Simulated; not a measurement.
A calculation on L1₂ (Cu3Au-type) Pt₃Co returned lattice constant a 3.945 Å, bulk modulus 180 GPa, magnetic moment on the Co site 2.42 μB.

Which level of theory produced these numbers?
(A) PBE0
(B) B3LYP (VWN-RPA form)
(C) HSE06
(D) PBE

B, B3LYP (VWN-RPA form)

The others give: PBE0 3.882 Å, 219 GPa, 2.49 μB; PBE 3.885 Å, 228 GPa, 2.01 μB; HSE06 3.880 Å, 230 GPa, 2.49 μB. PBE0 and HSE06 ran on 8×8×8 k-points, PBE on 14×14×14, so small differences between them, above all in the bulk modulus, may come from the mesh.

Unless a cell is named, each level is at its own relaxed cell (B3LYP (VWN-RPA form) 15.35, HSE06 14.60, PBE 14.66, PBE0 14.62 Å³/atom).

Spin-polarised runs: PBE0 (parallel moments), PBE (parallel moments), HSE06 (parallel moments), B3LYP (VWN-RPA form) (parallel moments).

The program's density-functional and Hartree–Fock values are scalar-relativistic unless marked +SOC, with PAW data made under PBE.
